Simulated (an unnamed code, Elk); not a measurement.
An unnamed-code input for a self-consistent single point of YPt2 (Fd-3m, 6 atoms in the cell) (DFT, LDA (PW92), plane waves, PAW files made with PBE):

Unnamed-code input:
```yaml
# YPt2
crystal:
  lattice:
    - [0.00000000, 3.82539500, 3.82539500]
    - [3.82539500, 0.00000000, 3.82539500]
    - [3.82539500, 3.82539500, 0.00000000]
  atoms:
    - { symbol: Y, position_ang: [3.82539500, 3.82539500, 3.82539500] }
    - { symbol: Y, position_ang: [5.73809250, 5.73809250, 5.73809250] }
    - { symbol: Pt, position_ang: [0.95634875, 2.86904625, 2.86904625] }
    - { symbol: Pt, position_ang: [2.86904625, 2.86904625, 0.95634875] }
    - { symbol: Pt, position_ang: [2.86904625, 0.95634875, 2.86904625] }
    - { symbol: Pt, position_ang: [0.95634875, 0.95634875, 0.95634875] }
basis:
  ecutwfc: 30.9 Ry
kpoints:
  mp_grid: { grid: [6, 6, 6] }
hamiltonian:
  xc: lda
  pseudopotentials: { paw: { folder: ./paw }, kind: paw }
scf:
  occupations: { method: gaussian, width: 0.0073 Ry }
output:
  forces: true
  eigenvalues: true
  stress: true
```

Task: Give the Elk input for the same structure, mesh, smearing and functional.

Result: One input that does it (others would too):

```
tasks
  0

xctype
  3

rgkmax
  8.0

gmaxvr
  14.0

nxlo
  2

lorbcnd
  .true.

lmaxi
  3

stype
  0

swidth
  0.00367493

avec
    0.0000000000    7.2289488685    7.2289488685
    7.2289488685    0.0000000000    7.2289488685
    7.2289488685    7.2289488685    0.0000000000

sppath
  'species/'

atoms
  2   : nspecies
  'Y.in'   : spfname
  2   : natoms; atposl, bfcmt below
  0.5000000000  0.5000000000  0.5000000000    0.0 0.0 0.0
  0.7500000000  0.7500000000  0.7500000000    0.0 0.0 0.0
  'Pt.in'   : spfname
  4   : natoms; atposl, bfcmt below
  0.6250000000  0.1250000000  0.1250000000    0.0 0.0 0.0
  0.1250000000  0.1250000000  0.6250000000    0.0 0.0 0.0
  0.1250000000  0.6250000000  0.1250000000    0.0 0.0 0.0
  0.1250000000  0.1250000000  0.1250000000    0.0 0.0 0.0

ngridk
  6 6 6
```

Basis, cutoffs, solver keys and any potentials are the target program's own. This input uses DFT, LDA (PW92), all-electron FP-LAPW, Elk's shipped species files, APW+lo basis with extra local orbitals. LDA parametrisations can differ slightly between programs. The width in Ry is rounded to four decimals.

The starting cell comes from a database of computed structures (which also holds hypothetical and non-ambient phases and stackings), without a prior relaxation at this level.
